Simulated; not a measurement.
## One base run on a (100) slab of CuCl (cut from a parent of space group no. 216; 8 atoms in the cell) and variants with one or two settings moved

```yaml
crystal:
  lattice:
    - [3.80862, 0.00000, 0.00000]
    - [-3.80862, 3.80862, 0.00000]
    - [0.00000, 0.00000, 19.46750]
  atoms:
    - { symbol: Cl, position: [0.50000, 0.00000, 0.25684] }
    - { symbol: Cl, position: [0.50000, 0.50000, 0.39579] }
    - { symbol: Cl, position: [0.50000, 0.00000, 0.53474] }
    - { symbol: Cl, position: [0.50000, 0.50000, 0.67369] }
    - { symbol: Cu, position: [0.00000, 0.00000, 0.46526] }
    - { symbol: Cu, position: [0.00000, 0.50000, 0.32631] }
    - { symbol: Cu, position: [0.00000, 0.00000, 0.74316] }
    - { symbol: Cu, position: [0.00000, 0.50000, 0.60421] }
```

Base run A: the program with PBE, self-consistent single point.

Its settings: basis.ecutwfc = 420 eV; kpoints.mp_grid.grid = 7 7 1; hamiltonian.xc = pbe; hamiltonian.pseudopotentials = {kind: paw}, with the files named one by one; scf.occupations.method = methfessel_paxton; scf.occupations.width = 0.1 eV; efield.axis = 3; efield.dipole_correction = true.

The starting cell has typed, rounded lattice constants, without a prior relaxation at this level. The slab is cut from that crystal, and its faces are unrelaxed. One face ends in Cl and the other in Cu, so the slab is polar. Its lattice was rescaled in the plane by a random factor within 2.5 % of one. Spin polarisation is off in every run but D, so only run D can reach a magnetic state, if there is one. In the base run, forces exceed 1 eV/Å.

ΔF is the free energy per atom less that of run A. 

These are the values that this program gave, and no reference: magnetic slabs can end in a higher state.

| run | change | ΔF (meV/atom) | largest force (eV/Å) | k-points |
|---|---|---|---|---|
| A | base | 0.00 | 1.212 | 16 |
| B | scf.occupations.width: 0.1 eV → 0.3 eV | -0.67 | 1.196 | 16 |
| C | scf.occupations.method: methfessel_paxton → cold | 0.38 | 1.203 | 16 |
| D | parallel starting moments (0 0 0 0 0.05 0.05 0.05 0.05 μB); magnetization.spin_polarized: default → true | -0.60 | 1.199 | 16 |
| E | kpoints.mp_grid.grid: 7 7 1 → 6 6 1; kpoints.mp_grid.shift: default → 0.5 0.5 0 | -0.71 | 1.237 | 12 |
| F | crystal.symmetry.detect: default → false | 0.00 | 1.212 | 25 |
| G | scf.mixing.algorithm: default (the program chose MSR1) → broyden; scf.mixing.beta: default → 0.2 | 0.00 | 1.212 | 16 |
| H | scf.mixing.preconditioner: default (the program chose LDOS) → kerker_dos | 0.00 | 1.212 | 16 |

Run B against A: The free energy stays essentially unchanged (within 1 meV/atom) and the largest force goes from 1.212 to 1.196 eV/Å.

Run H against A: The free energy stays essentially unchanged (within 1 meV/atom) and the largest force stays at 1.212 eV/Å.

Run E against A: The free energy hardly moves (within 1 meV/atom) and the largest force goes from 1.212 to 1.237 eV/Å.

Keys are those of the program.
